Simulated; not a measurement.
Consider a 20-atom cell of Ca3(Si,Ge)O started in the antiperovskite structure, site fractions Si 0.500, Ge 0.500, short-range order -0.33 in the first shell of the mixed sites (0 is random, a negative value favours unlike neighbours), space group P4/mmm at the end, an ordered arrangement relaxed within its starting symmetry, so that tilts of the octahedra were not tried. Its start:

```yaml
crystal:
  lattice:
    - [4.72756, 4.72756, 4.72756]
    - [-4.72756, 4.72756, -4.72756]
    - [-4.72756, 4.72756, 4.72756]
  atoms:
    - { symbol: Ca, position: [0.25000, 0.25000, 0.50000] }
    - { symbol: Ca, position: [0.25000, 0.75000, 0.00000] }
    - { symbol: Ca, position: [0.75000, 0.25000, 0.00000] }
    - { symbol: Ca, position: [0.75000, 0.75000, 0.50000] }
    - { symbol: Ca, position: [0.25000, 0.50000, 0.75000] }
    - { symbol: Ca, position: [0.25000, 0.00000, 0.25000] }
    - { symbol: Ca, position: [0.75000, 0.50000, 0.25000] }
    - { symbol: Ca, position: [0.75000, 0.00000, 0.75000] }
    - { symbol: Ca, position: [0.50000, 0.75000, 0.25000] }
    - { symbol: Ca, position: [0.50000, 0.25000, 0.75000] }
    - { symbol: Ca, position: [0.00000, 0.75000, 0.75000] }
    - { symbol: Ca, position: [0.00000, 0.25000, 0.25000] }
    - { symbol: Ge, position: [0.00000, 0.50000, 0.50000] }
    - { symbol: Ge, position: [0.00000, 0.00000, 0.00000] }
    - { symbol: Si, position: [0.50000, 0.50000, 0.00000] }
    - { symbol: Si, position: [0.50000, 0.00000, 0.50000] }
    - { symbol: O, position: [0.50000, 0.50000, 0.50000] }
    - { symbol: O, position: [0.50000, 0.00000, 0.00000] }
    - { symbol: O, position: [0.00000, 0.50000, 0.00000] }
    - { symbol: O, position: [0.00000, 0.00000, 0.50000] }
```

Values marked by level come from PBE (plane waves to 420 eV, PAW); PBE with spin-orbit coupling (plane waves to 420 eV, PAW); HSE06 (plane waves to 420 eV, PAW). Geometries and values that name no level are of the first. Values not marked SOC have no spin–orbit coupling; PBE gaps are too small against experiment. Its k-point mesh 3×3×3, Fermi–Dirac width 0.01 eV. HSE06 ran on meshes of its own (2×2×2); its edges and gaps are taken over the mesh and over extra points off it, mostly where PBE has its edges.

**Question.** Predict the alloy's volume, bond lengths and gap.

**Answer.** 
- volume per atom: 21.11 Å³
- Ca–Ge bonds: 3.345 Å on average, from 3.342 to 3.346 (24)
- Ca–Si bonds: 3.339 Å on average, from 3.337 to 3.342 (24)
- Ca–O bonds: 2.363 Å on average, from 2.363 to 2.363 (24)
- PBE gap over the mesh and a search of the zone: closed or nearly so
- HSE06 gap (2×2×2 mesh): 0.51 eV
- PBE+SOC gap over the mesh and listed points off it: closed or nearly so
